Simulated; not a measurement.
A structure of Co-slab on ZrB2(0001), Zr-ended-slab (a run towards one local minimum of the spacing) (layers strained to one cell; started ferromagnetic) off equilibrium:

```yaml
crystal:
  lattice:
    - [6.27207, 0.00000, 0.00000]
    - [-3.13604, 5.43177, 0.00000]
    - [0.00000, 0.00000, 33.73400]
  atoms:
    - { symbol: Zr, position: [0.00000, 0.00000, 0.26679] }
    - { symbol: Zr, position: [0.00000, 0.50000, 0.26679] }
    - { symbol: Zr, position: [0.50000, 0.00000, 0.26679] }
    - { symbol: Zr, position: [0.50000, 0.50000, 0.26679] }
    - { symbol: Zr, position: [0.00000, 0.00000, 0.37114] }
    - { symbol: Zr, position: [0.00000, 0.50000, 0.37114] }
    - { symbol: Zr, position: [0.50000, 0.00000, 0.37114] }
    - { symbol: Zr, position: [0.50000, 0.50000, 0.37114] }
    - { symbol: Zr, position: [0.00000, 0.00000, 0.47548] }
    - { symbol: Zr, position: [0.00000, 0.50000, 0.47548] }
    - { symbol: Zr, position: [0.50000, 0.00000, 0.47548] }
    - { symbol: Zr, position: [0.50000, 0.50000, 0.47548] }
    - { symbol: B, position: [0.16667, 0.33333, 0.31897] }
    - { symbol: B, position: [0.16667, 0.83333, 0.31897] }
    - { symbol: B, position: [0.66667, 0.33333, 0.31897] }
    - { symbol: B, position: [0.66667, 0.83333, 0.31897] }
    - { symbol: B, position: [0.33333, 0.16667, 0.31897] }
    - { symbol: B, position: [0.33333, 0.66667, 0.31897] }
    - { symbol: B, position: [0.83333, 0.16667, 0.31897] }
    - { symbol: B, position: [0.83333, 0.66667, 0.31897] }
    - { symbol: B, position: [0.16667, 0.33333, 0.42331] }
    - { symbol: B, position: [0.16667, 0.83333, 0.42331] }
    - { symbol: B, position: [0.66667, 0.33333, 0.42331] }
    - { symbol: B, position: [0.66667, 0.83333, 0.42331] }
    - { symbol: B, position: [0.33333, 0.16667, 0.42331] }
    - { symbol: B, position: [0.33333, 0.66667, 0.42331] }
    - { symbol: B, position: [0.83333, 0.16667, 0.42331] }
    - { symbol: B, position: [0.83333, 0.66667, 0.42331] }
    - { symbol: Co, position: [0.42857, 0.28572, 0.55579], spin: 1.7 }
    - { symbol: Co, position: [0.57143, 0.71429, 0.55579], spin: 1.7 }
    - { symbol: Co, position: [0.71429, 0.14286, 0.55579], spin: 1.7 }
    - { symbol: Co, position: [0.85714, 0.57143, 0.55579], spin: 1.7 }
    - { symbol: Co, position: [0.00000, 0.00000, 0.55579], spin: 1.7 }
    - { symbol: Co, position: [0.14286, 0.42857, 0.55579], spin: 1.7 }
    - { symbol: Co, position: [0.28571, 0.85714, 0.55579], spin: 1.7 }
    - { symbol: Co, position: [0.47619, 0.09524, 0.61493], spin: 1.7 }
    - { symbol: Co, position: [0.61905, 0.52381, 0.61493], spin: 1.7 }
    - { symbol: Co, position: [0.76190, 0.95238, 0.61493], spin: 1.7 }
    - { symbol: Co, position: [0.90476, 0.38095, 0.61493], spin: 1.7 }
    - { symbol: Co, position: [0.04762, 0.80952, 0.61493], spin: 1.7 }
    - { symbol: Co, position: [0.19048, 0.23810, 0.61493], spin: 1.7 }
    - { symbol: Co, position: [0.33333, 0.66667, 0.61493], spin: 1.7 }
    - { symbol: Co, position: [0.42857, 0.28572, 0.67407], spin: 1.7 }
    - { symbol: Co, position: [0.57143, 0.71429, 0.67407], spin: 1.7 }
    - { symbol: Co, position: [0.71429, 0.14286, 0.67407], spin: 1.7 }
    - { symbol: Co, position: [0.85714, 0.57143, 0.67407], spin: 1.7 }
    - { symbol: Co, position: [0.00000, 0.00000, 0.67407], spin: 1.7 }
    - { symbol: Co, position: [0.14286, 0.42857, 0.67407], spin: 1.7 }
    - { symbol: Co, position: [0.28571, 0.85714, 0.67407], spin: 1.7 }
    - { symbol: Co, position: [0.47619, 0.09524, 0.73321], spin: 1.7 }
    - { symbol: Co, position: [0.61905, 0.52381, 0.73321], spin: 1.7 }
    - { symbol: Co, position: [0.76190, 0.95238, 0.73321], spin: 1.7 }
    - { symbol: Co, position: [0.90476, 0.38095, 0.73321], spin: 1.7 }
    - { symbol: Co, position: [0.04762, 0.80952, 0.73321], spin: 1.7 }
    - { symbol: Co, position: [0.19048, 0.23810, 0.73321], spin: 1.7 }
    - { symbol: Co, position: [0.33333, 0.66667, 0.73321], spin: 1.7 }
```

Method: PBE+D3(BJ) (plane waves to 420 eV, PAW). No spin–orbit coupling. Its k-point mesh 6×6×1, Fermi–Dirac width 0.05 eV. A dipole correction is on.

Question: What forces act on the atoms (eV/Å, in the order given)?

Answer: 
```tsv
atom	Fx	Fy	Fz
Zr1	0.000	0.000	0.660
Zr2	-0.001	0.000	0.674
Zr3	0.000	0.001	0.674
Zr4	0.001	-0.001	0.674
Zr5	0.000	0.000	-0.031
Zr6	-0.002	0.004	-0.020
Zr7	0.004	0.000	-0.020
Zr8	-0.002	-0.004	-0.020
Zr9	0.000	0.000	0.816
Zr10	-0.018	0.010	0.799
Zr11	0.018	0.011	0.799
Zr12	0.000	-0.021	0.799
B13	0.000	0.000	-0.313
B14	0.000	0.000	-0.313
B15	0.000	0.000	-0.323
B16	0.000	0.000	-0.313
B17	-0.001	0.000	-0.313
B18	0.000	0.000	-0.323
B19	0.000	-0.001	-0.313
B20	0.001	0.001	-0.313
B21	-0.009	0.008	0.249
B22	0.011	0.004	0.249
B23	0.000	0.000	0.259
B24	-0.002	-0.011	0.249
B25	0.002	0.016	0.249
B26	0.000	0.000	0.257
B27	-0.014	-0.006	0.249
B28	0.013	-0.009	0.249
Co29	-0.038	-0.275	-1.065
Co30	-0.083	0.288	-1.102
Co31	0.257	0.104	-1.065
Co32	-0.219	0.171	-1.065
Co33	0.000	0.000	-0.118
Co34	0.291	-0.072	-1.102
Co35	-0.208	-0.216	-1.102
Co36	0.040	0.008	-0.394
Co37	-0.013	-0.038	-0.394
Co38	-0.023	-0.019	-0.377
Co39	-0.027	0.030	-0.394
Co40	0.028	-0.011	-0.377
Co41	-0.004	0.030	-0.377
Co42	0.000	0.000	-0.418
Co43	0.010	0.001	0.408
Co44	-0.006	0.004	0.432
Co45	-0.006	0.008	0.408
Co46	-0.004	-0.009	0.408
Co47	0.000	0.000	0.404
Co48	0.006	0.003	0.432
Co49	0.000	-0.007	0.432
Co50	-0.005	-0.006	0.163
Co51	-0.003	0.008	0.163
Co52	0.002	0.000	0.168
Co53	0.008	-0.001	0.163
Co54	-0.001	0.002	0.168
Co55	-0.001	-0.001	0.168
Co56	0.000	0.000	0.143
```
